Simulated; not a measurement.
# bcc Mo (1 1 0) on Si0.875Ge0.125, ordered (0 0 1), P on 2 of 4 substrate sites at each interface (film strained to the substrate, started from cuts of the bulks and a machine-learned relaxation; slabs P4Si30Ge2 and Mo45, which can lie off the formulas)

A periodic stack without vacuum, bcc Mo (1 1 0) on Si0.875Ge0.125, ordered (0 0 1), P on 2 of 4 substrate sites at each interface (film strained to the substrate, started from cuts of the bulks and a machine-learned relaxation; slabs P4Si30Ge2 and Mo45, which can lie off the formulas): substrate slab P4Si30Ge2, film Mo45, surface cells [[-1, 1], [-1, -1]] and [[-4, -1], [-3, -3]], film strained by -5.3 and +0.5 %, outermost planes GeSi/GeSi and Mo/Mo as cut, which need not be the usual terminations and can put a slab off its formula.

The start was prepared with a machine-learned potential, and the result is one local minimum, with the in-plane cell held and forces under 0.04 eV/Å; the film can end far from its bulk form.

Level of theory: PBE (plane waves to 420 eV, PAW). Scalar-relativistic, without spin–orbit coupling; the runs are not spin-polarised; PBE gaps are too small against experiment. Its k-point mesh 4×4×1, Fermi–Dirac width 0.05 eV.

* **interface area**: 60.5 Å²
* **period**: 23.06 Å
* **heights between the nearest atoms of the two slabs at the two interfaces**: 1.69 and 1.73 Å
* **Mo–Si contacts across the interfaces within 1.22 times the sum of covalent radii**: 23, mean 2.68 Å
* **Mo–P contacts across the interfaces within 1.22 times the sum of covalent radii**: 15, mean 2.63 Å

```yaml
crystal:
  lattice:
    - [7.77862, -0.00018, 0.02355]
    - [-0.00009, 7.77819, 0.09590]
    - [0.07082, 2.24466, 23.09123]
  atoms:
    - { symbol: P, position: [0.39674, 0.50006, 0.04888] }
    - { symbol: P, position: [0.04347, 0.98217, 0.04993] }
    - { symbol: Si, position: [0.42089, 0.93258, 0.06182] }
    - { symbol: Si, position: [0.09130, 0.56348, 0.05281] }
    - { symbol: Ge, position: [0.50794, 0.44444, 0.26920] }
    - { symbol: Ge, position: [0.98180, 0.94746, 0.26790] }
    - { symbol: Si, position: [0.50838, 0.96547, 0.26974] }
    - { symbol: Si, position: [0.99298, 0.45565, 0.26478] }
    - { symbol: Si, position: [0.48423, 0.21748, 0.08925] }
    - { symbol: Si, position: [0.03766, 0.75451, 0.12118] }
    - { symbol: Si, position: [0.69353, 0.72861, 0.05156] }
    - { symbol: Si, position: [0.97675, 0.26479, 0.07556] }
    - { symbol: Si, position: [0.74274, 0.24144, 0.14226] }
    - { symbol: Si, position: [0.31499, 0.76328, 0.15526] }
    - { symbol: Si, position: [0.23106, 0.24192, 0.14679] }
    - { symbol: Si, position: [0.74983, 0.73210, 0.15103] }
    - { symbol: Si, position: [0.73796, 0.97821, 0.20284] }
    - { symbol: Si, position: [0.25531, 0.47623, 0.20653] }
    - { symbol: Si, position: [0.25188, 0.98482, 0.21420] }
    - { symbol: Si, position: [0.74987, 0.46022, 0.20488] }
    - { symbol: P, position: [0.43770, 0.27020, 0.49371] }
    - { symbol: P, position: [0.05682, 0.77836, 0.49325] }
    - { symbol: Si, position: [0.44588, 0.95319, 0.49033] }
    - { symbol: Si, position: [0.03909, 0.46449, 0.48837] }
    - { symbol: Si, position: [0.50515, 0.17959, 0.33410] }
    - { symbol: Si, position: [0.98981, 0.67368, 0.32933] }
    - { symbol: Si, position: [0.53838, 0.69114, 0.32477] }
    - { symbol: Si, position: [0.95922, 0.18996, 0.32523] }
    - { symbol: Si, position: [0.73801, 0.16210, 0.40221] }
    - { symbol: Si, position: [0.27199, 0.66819, 0.36905] }
    - { symbol: Si, position: [0.21997, 0.16934, 0.37244] }
    - { symbol: Si, position: [0.75905, 0.65992, 0.40133] }
    - { symbol: Si, position: [0.75014, 0.88989, 0.46842] }
    - { symbol: Si, position: [0.25533, 0.40324, 0.42625] }
    - { symbol: Si, position: [0.24147, 0.89767, 0.42427] }
    - { symbol: Si, position: [0.74434, 0.38838, 0.46795] }
    - { symbol: Mo, position: [0.91440, 0.94383, 0.56694] }
    - { symbol: Mo, position: [0.58766, 0.05717, 0.57930] }
    - { symbol: Mo, position: [0.91651, 0.60660, 0.57981] }
    - { symbol: Mo, position: [0.58898, 0.72710, 0.56811] }
    - { symbol: Mo, position: [0.91395, 0.27116, 0.57142] }
    - { symbol: Mo, position: [0.25006, 0.83123, 0.57459] }
    - { symbol: Mo, position: [0.58916, 0.39739, 0.56967] }
    - { symbol: Mo, position: [0.25513, 0.49967, 0.57185] }
    - { symbol: Mo, position: [0.24734, 0.16461, 0.57403] }
    - { symbol: Mo, position: [0.75089, 0.13655, 0.67191] }
    - { symbol: Mo, position: [0.41297, 0.24605, 0.67206] }
    - { symbol: Mo, position: [0.74837, 0.80181, 0.67104] }
    - { symbol: Mo, position: [0.41636, 0.91283, 0.67265] }
    - { symbol: Mo, position: [0.74790, 0.46761, 0.67275] }
    - { symbol: Mo, position: [0.07885, 0.02050, 0.67236] }
    - { symbol: Mo, position: [0.41779, 0.57949, 0.67027] }
    - { symbol: Mo, position: [0.08251, 0.68936, 0.67269] }
    - { symbol: Mo, position: [0.08583, 0.35502, 0.67109] }
    - { symbol: Mo, position: [0.58023, 0.32494, 0.77100] }
    - { symbol: Mo, position: [0.24775, 0.43548, 0.77090] }
    - { symbol: Mo, position: [0.58106, 0.99171, 0.77058] }
    - { symbol: Mo, position: [0.24587, 0.10239, 0.77093] }
    - { symbol: Mo, position: [0.58077, 0.65852, 0.77072] }
    - { symbol: Mo, position: [0.91342, 0.21335, 0.77163] }
    - { symbol: Mo, position: [0.24791, 0.76773, 0.77076] }
    - { symbol: Mo, position: [0.91432, 0.88034, 0.77089] }
    - { symbol: Mo, position: [0.91424, 0.54558, 0.77053] }
    - { symbol: Mo, position: [0.41019, 0.51234, 0.86912] }
    - { symbol: Mo, position: [0.07710, 0.62475, 0.87035] }
    - { symbol: Mo, position: [0.41549, 0.18214, 0.86915] }
    - { symbol: Mo, position: [0.07558, 0.28958, 0.87049] }
    - { symbol: Mo, position: [0.41336, 0.84854, 0.86842] }
    - { symbol: Mo, position: [0.74266, 0.40408, 0.87050] }
    - { symbol: Mo, position: [0.08041, 0.95917, 0.87006] }
    - { symbol: Mo, position: [0.74656, 0.06980, 0.87052] }
    - { symbol: Mo, position: [0.74920, 0.73603, 0.86891] }
    - { symbol: Mo, position: [0.24860, 0.70786, 0.96437] }
    - { symbol: Mo, position: [0.91045, 0.81744, 0.97062] }
    - { symbol: Mo, position: [0.24608, 0.37029, 0.96544] }
    - { symbol: Mo, position: [0.90923, 0.47724, 0.97294] }
    - { symbol: Mo, position: [0.24171, 0.03602, 0.96930] }
    - { symbol: Mo, position: [0.58054, 0.59080, 0.96618] }
    - { symbol: Mo, position: [0.90143, 0.15546, 0.96838] }
    - { symbol: Mo, position: [0.57172, 0.25265, 0.97370] }
    - { symbol: Mo, position: [0.57782, 0.92786, 0.96634] }
```
